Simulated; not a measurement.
Functionals compared on the (11-20) surface of MgB2 in its 1x1 cell (cut with top plane 2 B + Mg, bottom plane 2 B + Mg), outermost plane spacing 1.54 Å in the ideal cut, in the program (plane waves, PAW). The structure was relaxed with PBE; the other rows are single points on it, each with its references at the same level. Cutoff 420 eV (500 eV for r2SCAN).

Slab: 24 atoms, B16Mg8, 10.8 Å thick at the start; k 11x7x1, smearing 0.1 eV, dipole-corrected; all atoms relaxed; held to the start's symmetry, so lower structures may exist; no spin, no spin-orbit, no U. These notes are the PBE run's.

```
functional  surface energy (J/m²)  work function of the top face (eV)           rough cost of the single point
----------  ---------------------  ----------------------------------  ---------------------------------------
PBE                          2.40                                4.42                                        –
LDA                             …                                   …             very roughly 80 core-seconds
PBEsol                       2.60                                4.48           around 90 core-seconds (rough)
RPBE                         2.26                                4.31           around 70 core-seconds (rough)
r2SCAN                       2.55                                4.47  about 2.2 core-minutes (a rough figure)
```

Task: Fill in the missing entries.

Result: 
- LDA, surface energy (J/m²): 2.68
- LDA, work function of the top face (eV): 4.64

The program is a first-principles code.
